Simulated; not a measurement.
# PbO under a change: uniaxial strain ε_xx = −1.80 %

Take PbO (space group P4/nmm, No. 129; a = 4.034 Å, c = 4.994 Å; layered, stacked along the Cartesian z axis) as the base. Axes: x, y, z lie along a, b, c of the conventional cell.

One thing is altered: uniaxial strain ε_xx = −1.80 %, all other strain components held at zero, atoms relaxed at fixed cell.

Computed with PBE-D3(BJ) (plane waves to 420 eV, PAW, spin-orbit coupling left out). Γ-centred 8×8×7 mesh, Fermi–Dirac width 0.05 eV.

The volume per atom drops by 0.37 Å³ to 19.95 Å³ and the space group changes from P4/nmm (No. 129) to Pmmn (No. 59). The shortest interatomic distance drops by 1.44 pm, from 234.1 pm to 232.6 pm and the energy grows by 1.4 meV/atom. The pressure (mean of the normal stresses, compression positive) rises by 0.91 GPa (0.01 GPa → 0.92 GPa) and the band gap falls by 0.114 eV (1.27 eV → 1.15 eV) (an upper bound: an edge found on the path is not a true extremum; the base alone). The largest internal atomic displacement amounts to 0.020 Å and the stress (xx, yy, zz, yz, xz, xy; compression positive) amounts to (1.23, 1.23, 0.30, 0.00, 0.00, 0.00) GPa.

Final structure:

```
PbO
1.0
    3.96162     0.00000     0.00000
    0.00000     4.03423     0.00000
    0.00000     0.00000     4.99370
Pb O
2 2
Direct
  0.50000   0.00000   0.75984
  0.00000   0.50000   0.24016
  0.50000   0.50000   0.99592
  0.00000   0.00000   0.00408
```

Cost of the whole job for the changed cell (relaxation, final SCF and bands): about 60 core-seconds (a rough figure).

With Pb present, leaving out spin-orbit coupling can change the band edges. No phonon test of stability was made. The program warned that a D3 coordination switch lies within reach, so dispersion energies are less smooth here.

The program is a quantum-chemistry and plane-wave code.
